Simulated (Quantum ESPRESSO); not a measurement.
Output of a Quantum ESPRESSO run (abridged):

```
     G-vector sticks info
     --------------------
     sticks:   dense  smooth     PW     G-vecs:    dense   smooth      PW
     Sum        2575    1291    367               187735    66431   10327

     bravais-lattice index     =            9
     lattice parameter (alat)  =      10.5254  a.u.
     unit-cell volume          =    1943.1193 (a.u.)^3
     number of atoms/cell      =           14
     number of atomic types    =            3
     number of electrons       =       223.00
     number of Kohn-Sham states=          134
     kinetic-energy cutoff     =      40.0000  Ry
     charge density cutoff     =     320.0000  Ry
     scf convergence threshold =      1.0E-09
     mixing beta               =       0.5000
     number of iterations used =            8  plain     mixing
     Exchange-correlation=  SLA  PZ   NOGX NOGC
                           (   1   1   0   0   0   0   0)

     crystal axes: (cart. coord. in units of alat)
               a(1) = (   0.500000   0.911797   0.000000 )
               a(2) = (  -0.500000   0.911797   0.000000 )
               a(3) = (   0.000000   0.000000   1.827629 )

     reciprocal axes: (cart. coord. in units 2 pi/alat)
               b(1) = (  1.000000  0.548367 -0.000000 )
               b(2) = ( -1.000000  0.548367  0.000000 )
               b(3) = (  0.000000 -0.000000  0.547157 )

     ./la_lda_v1.uspp.F.UPF
     Pseudo is Ultrasoft + core correction, Zval = 11.0
     Using radial grid of  995 points,  8 beta functions with:
     Q(r) pseudized with  8 coefficients,  rinner =    1.700   1.700   1.700
                                                       1.700   1.700   1.700
                                                       1.700

     ./mg_lda_v1.4.uspp.F.UPF
     Pseudo is Ultrasoft, Zval = 10.0
     Using radial grid of  821 points,  7 beta functions with:
     Q(r) pseudized with  8 coefficients,  rinner =    1.200   1.200   1.200
   [... lines left out ...]
        k(    3) = (  -0.2500000   0.1370919   0.0000000), wk =   0.2500000
        k(    4) = (  -0.2500000   0.1370919  -0.2735785), wk =   0.2500000
        k(    5) = (   0.5000000  -0.2741837   0.0000000), wk =   0.1250000
        k(    6) = (   0.5000000  -0.2741837  -0.2735785), wk =   0.1250000
        k(    7) = (   0.0000000   0.2741837   0.0000000), wk =   0.1250000
        k(    8) = (   0.0000000   0.2741837  -0.2735785), wk =   0.1250000
        k(    9) = (   0.7500000  -0.1370919   0.0000000), wk =   0.2500000
        k(   10) = (   0.7500000  -0.1370919  -0.2735785), wk =   0.2500000
        k(   11) = (   0.5000000   0.0000000   0.0000000), wk =   0.1250000
        k(   12) = (   0.5000000   0.0000000  -0.2735785), wk =   0.1250000
        k(   13) = (   0.0000000  -0.5483674   0.0000000), wk =   0.0625000
        k(   14) = (   0.0000000  -0.5483674  -0.2735785), wk =   0.0625000

     Dense  grid:   187735 G-vectors     FFT dimensions: (  64,  64, 120)

     Smooth grid:    66431 G-vectors     FFT dimensions: (  45,  45,  80)

     Initial potential from superposition of free atoms

     starting charge     217.5418, renormalised to     223.0000

     negative rho (up, down):  1.734E-01 0.000E+00
     Self-consistent Calculation

     iteration #  1     ecut=    40.00 Ry     beta= 0.50
     Davidson diagonalization with overlap
     ethr =  1.00E-02,  avg # of iterations =  2.0

     total energy              =   -3190.68828239 Ry
     estimated scf accuracy    <      78.38444094 Ry

     iteration #  2     ecut=    40.00 Ry     beta= 0.50
     Davidson diagonalization with overlap
     ethr =  1.00E-02,  avg # of iterations =  5.1

     total energy              =   -3228.12717359 Ry
     estimated scf accuracy    <     136.81343315 Ry

     iteration #  3     ecut=    40.00 Ry     beta= 0.50
     Davidson diagonalization with overlap
     ethr =  1.00E-02,  avg # of iterations =  4.1

     total energy              =   -3240.56126885 Ry
     estimated scf accuracy    <      37.82986246 Ry

   [... 13 blocks of this kind left out ...]

     iteration # 17     ecut=    40.00 Ry     beta= 0.50
     Davidson diagonalization with overlap
     ethr =  2.81E-12,  avg # of iterations =  3.8

     negative rho (up, down):  1.320E-01 0.000E+00

     total energy              =   -3241.26136634 Ry
     estimated scf accuracy    <          1.9E-09 Ry

     iteration # 18     ecut=    40.00 Ry     beta= 0.50
     Davidson diagonalization with overlap
     ethr =  8.57E-13,  avg # of iterations =  2.1

     negative rho (up, down):  1.320E-01 0.000E+00
     End of self-consistent calculation

          k = 0.0000 0.0000 0.0000 (  8319 PWs)   bands (ev):

   -78.9402 -78.9370 -78.8722 -78.8721 -78.8690 -78.8690 -78.8051 -78.8021
   -78.6127 -61.7589 -61.7237 -61.6916 -42.5091 -42.5063 -42.5019 -42.4981
   -42.4612 -42.4521 -42.4514 -42.4425 -42.4419 -42.4149 -42.4127 -42.4126
   [... 14 lines left out ...]

          k = 0.0000 0.0000-0.2736 (  8274 PWs)   bands (ev):

   -78.9402 -78.9370 -78.8722 -78.8722 -78.8690 -78.8690 -78.8051 -78.8021
   -78.6127 -61.7589 -61.7237 -61.6916 -42.5092 -42.5061 -42.5018 -42.4978
   -42.4612 -42.4519 -42.4515 -42.4422 -42.4418 -42.4149 -42.4128 -42.4123
   [... 14 lines left out ...]

   [... 12 blocks of this kind left out ...]

     the Fermi energy is    13.1873 ev

!    total energy              =   -3241.26136634 Ry
     estimated scf accuracy    <          8.8E-11 Ry
     smearing contrib. (-TS)   =      -0.00171025 Ry
     internal energy E=F+TS    =   -3241.25965609 Ry

     The total energy is F=E-TS. E is the sum of the following terms:
     one-electron contribution =   -1792.59444384 Ry
     hartree contribution      =     968.19279179 Ry
     xc contribution           =    -404.18157828 Ry
     ewald contribution        =   -2012.67642576 Ry

     convergence has been achieved in  18 iterations

     negative rho (up, down):  1.320E-01 0.000E+00

     Forces acting on atoms (cartesian axes, Ry/au):

     atom    1 type  1   force =     0.00000000    0.00000000   -0.00406356
     atom    2 type  1   force =     0.00000000    0.00000000    0.00406356
     atom    3 type  2   force =     0.00000000    0.00000000    0.00000000
     atom    4 type  2   force =     0.00000000    0.00000000    0.00000000
     atom    5 type  2   force =     0.00000000    0.00000000    0.00000000
     atom    6 type  3   force =     0.00000000    0.00000000    0.00158199
     atom    7 type  3   force =     0.00000000    0.00000000   -0.00158199
     atom    8 type  3   force =     0.00000000    0.00000000   -0.00168493
     atom    9 type  3   force =     0.00000000    0.00000000    0.00168493
     atom   10 type  3   force =    -0.00088918    0.00392995   -0.00040839
     atom   11 type  3   force =     0.00088918   -0.00392995   -0.00040839
     atom   12 type  3   force =    -0.00088918   -0.00392995    0.00040839
     atom   13 type  3   force =     0.00088918    0.00392995    0.00040839
     atom   14 type  3   force =     0.00000000    0.00000000    0.00000000

     Total force =     0.010455     Total SCF correction =     0.000034

     negative rho (up, down):  1.320E-01 0.000E+00
          total   stress  (Ry/bohr**3)                   (kbar)     P=      -64.71
  -0.00042625   0.00000000   0.00000000          -62.70        0.00        0.00
   0.00000000  -0.00041426   0.00000000            0.00      -60.94        0.00
   0.00000000   0.00000000  -0.00047910            0.00        0.00      -70.48

   JOB DONE.
```

What input produced this log?

Other spellings and defaults could give the same log, and not every line can be read from it. The input that was run (DFT, LDA (PZ), plane waves, GBRV 1.5 ultrasoft (LDA) pseudopotentials):

```fortran
&CONTROL
   calculation = 'scf',
   outdir = './tmp/',
   pseudo_dir = './',
   tprnfor = .true.,
   tstress = .true.,
/
&SYSTEM
   ibrav = 9,
   celldm(1) = 10.5253776717,
   celldm(2) = 1.823594785441,
   celldm(3) = 1.827629048851,
   nat = 14,
   ntyp = 3,
   ecutwfc = 40,
   ecutrho = 320,
   occupations = 'smearing',
   smearing = 'methfessel-paxton',
   degauss = 0.0147,
/
&ELECTRONS
   conv_thr = 1.0d-9,
   mixing_beta = 0.5,
/
ATOMIC_SPECIES
La   138.9055  la_lda_v1.uspp.F.UPF
Mg    24.3050  mg_lda_v1.4.uspp.F.UPF
Ag   107.8682  ag_lda_v1.4.uspp.F.UPF
ATOMIC_POSITIONS {angstrom}
La   -1.3924475000    2.5392600000   -7.6619135868
La   -1.3924475000   -2.5392600000   -2.5175964132
Mg    0.0000000000    0.0000000000   -5.0897550000
Mg    0.0000000000    0.0000000000    0.0000000000
Mg   -2.7848950000    0.0000000000   -5.0897550000
Ag   -1.3924475000    2.5392600000   -0.5811482259
Ag   -1.3924475000   -2.5392600000   -9.5983617741
Ag   -1.3924475000   -2.5392600000   -5.6456580411
Ag   -1.3924475000    2.5392600000   -4.5338519589
Ag   -1.3916677294    0.5692005216   -2.5514941815
Ag   -4.1781222706   -0.5692005216   -2.5514941815
Ag   -1.3916677294   -0.5692005216   -7.6280158185
Ag   -4.1781222706    0.5692005216   -7.6280158185
Ag   -2.7848950000    0.0000000000    0.0000000000
K_POINTS {automatic}
4 4 2  0 0 0
```

The starting cell comes from a database of computed structures (which also holds hypothetical and non-ambient phases and stackings), without a prior relaxation at this level. With a pressure of about -6 GPa the cell is away from its equilibrium volume at this level.
